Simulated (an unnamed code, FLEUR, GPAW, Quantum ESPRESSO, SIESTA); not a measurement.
# Code comparison for WSi₂ (I4/mmm, 3 atoms in the cell)

Self-consistent single point, at a second geometry (lattice scaled by 0.98). First geometry:

```yaml
crystal:
  lattice:
    - [-1.62875, 1.62875, 3.97294]
    - [1.62875, -1.62875, 3.97294]
    - [1.62875, 1.62875, -3.97294]
  atoms:
    - { symbol: Si, position: [0.66500, 0.66500, 0.00000] }
    - { symbol: Si, position: [0.33500, 0.33500, 0.00000] }
    - { symbol: W, position: [0.00000, 0.00000, 0.00000] }
```

Shared settings, as the unnamed code writes them: kpoints.mp_grid.grid = 14 14 14; scf.occupations.method = gaussian; scf.occupations.width = 0.0037 Ry. Potentials and cutoffs stand in the table.

```tsv
code	model	ΔF from the first geometry (meV/atom)	pressure (GPa)	largest force (eV/Å)	cutoff
Quantum ESPRESSO	PBE, GBRV 1.5 ultrasoft (PBE) pseudopotentials	4.1	6.52	0.158	40 Ry
unnamed code	PBE, default PAW files	4.0	7.91	0.154	30.9 Ry
FLEUR	PBE, all-electron FLAPW (FLEUR), scalar-relativistic valence	–	–	0.173	Kmax 4.3 1/bohr
SIESTA	GGA PBE, numerical atomic orbitals TZP, PseudoDojo PBE standard norm-conserving potentials (rewritten from UPF to PSML)	8.5	8.54	0.126	grid 350 Ry
GPAW	PBE, GPAW PAW datasets PBE (gpaw-data 1.0.1)	7.4	8.70	0.167	550 eV
```

For Quantum ESPRESSO (by 1.4 GPa) the energy change implies a higher mean pressure, against the two pressures, than for the other programs: a sign of finite-basis (Pulay) stress.

A dash marks a value that a program does not give, or that is left out as unsure.

On the unnamed code's run: spin-orbit coupling is off. Spin polarisation is off.

The spread over the programs that give each value: ΔF from the first geometry within 4.5 meV/atom; pressure within 2.18 GPa; largest force within 0.047 eV/Å.

SIESTA uses small atom-centred bases, whose incompleteness enters pressures, forces and empty levels differently from a plane-wave cutoff. FLEUR treats all electrons, but the usual bases taken here (sphere radii, linearisation, local orbitals, empty states) were not tested for convergence, so the values are no reference for the others. The unnamed code's pressure is given at a fixed set of plane waves, as the other plane-wave codes print theirs; with its correction for the finite basis it is 7.95 GPa. In the pressure, Quantum ESPRESSO (by 1.38) lies more than 1 GPa from the median of the plane-wave programs.

The starting cell has typed, rounded lattice constants, without a prior relaxation at this level. Its lattice was rescaled by a random factor within 2.5 % of one. For this run, on top of that: lattice scaled by 0.98.

Left out of this page: Elk (not drawn, or without a comparable value).

Keys are those of the unnamed code.
